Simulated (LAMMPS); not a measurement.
Impacts of C atoms on a fresh (001) slab of C (diamond structure) at 300 K, 7° from the normal (azimuth 22°), 32 impacts at 200 eV, 19 at 500 eV, 12 at 750 eV and 10 at 1000 eV; slab depth and time followed grow with the energy.

Model: classical MD, pair style tersoff/zbl, file SiC.tersoff.zbl, run in LAMMPS.

| energy (eV) | vacant sites below 4 Å (per ion) |
|---|---|
| 200 | 0.125 ± 0.06 |
| 750 | 3.75 ± 0.4 |
| 1000 | 5.40 ± 0.4 |

**Question.** Fit a power law, ln y = a + b ln x, to these rows (x is the first column, y the second) and predict the run at x = 500.

**Answer.** Least squares gives a = -14.827 and b = 2.412. At x = 500 the fit predicts 1.18 per ion. The run itself gave 1.6 ± 0.2, so the fit is 28 % low. Much of that can be noise: the row at 200 eV is uncertain by about half its value, and an unweighted fit in logarithms leans on it as on the others.

Caution: the (001) face starts bulk-cut, without dimer rows.

Caution: depths under zero lie above the old surface, the extra atoms can include the ion, and sites are counted after a short relaxation.

Caution: no electronic stopping, which lengthens ranges.
